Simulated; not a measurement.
Input:

End structure of a constructed model of the (0001) surface of hcp Ru, (√3x√3)R30° layer of Ga, one a cell, on the site that continues the host's stacking (bottom of the slab: a bare face, its two planes held):

```yaml
crystal:
  lattice:
    - [4.08210, 2.35680, 0.00000]
    - [-4.08210, 2.35680, 0.00000]
    - [0.00000, 0.00000, 29.50000]
  atoms:
    - { symbol: Ru, position: [0.33333, 0.00000, 0.27881] }
    - { symbol: Ru, position: [0.66667, 0.66667, 0.27881] }
    - { symbol: Ru, position: [0.00000, 0.33333, 0.27881] }
    - { symbol: Ru, position: [0.33333, 0.33333, 0.35157] }
    - { symbol: Ru, position: [0.66667, 0.00000, 0.35157] }
    - { symbol: Ru, position: [0.00000, 0.66667, 0.35157] }
    - { symbol: Ru, position: [0.33333, 0.00000, 0.42382] }
    - { symbol: Ru, position: [0.66667, 0.66667, 0.42382] }
    - { symbol: Ru, position: [0.00000, 0.33333, 0.42382] }
    - { symbol: Ru, position: [0.33333, 0.33266, 0.49733] }
    - { symbol: Ru, position: [0.66599, 0.00000, 0.49733] }
    - { symbol: Ru, position: [0.00068, 0.66734, 0.49733] }
    - { symbol: Ru, position: [0.33333, 0.00000, 0.57138] }
    - { symbol: Ru, position: [0.66667, 0.66667, 0.56985] }
    - { symbol: Ru, position: [0.00000, 0.33333, 0.56985] }
    - { symbol: Ru, position: [0.33333, 0.34198, 0.64089] }
    - { symbol: Ru, position: [0.67531, 0.00000, 0.64089] }
    - { symbol: Ru, position: [0.99135, 0.65802, 0.64089] }
    - { symbol: Ga, position: [0.33333, 0.00000, 0.70826] }
```

Set-up: 19 atoms, 13.1 Å thick at the start with caps and adatoms (thin: gaps and levels are the slab's own); mesh 9x9x1; 0.1 eV smearing; dipole correction on; 6 atoms held, the rest relaxed; held to the start's symmetry, so lower structures may exist; no spin, no spin-orbit, no U. It is one candidate, not shown to be the stable structure of the face.

Predict the work function of the top face from PBE.

4.16 eV
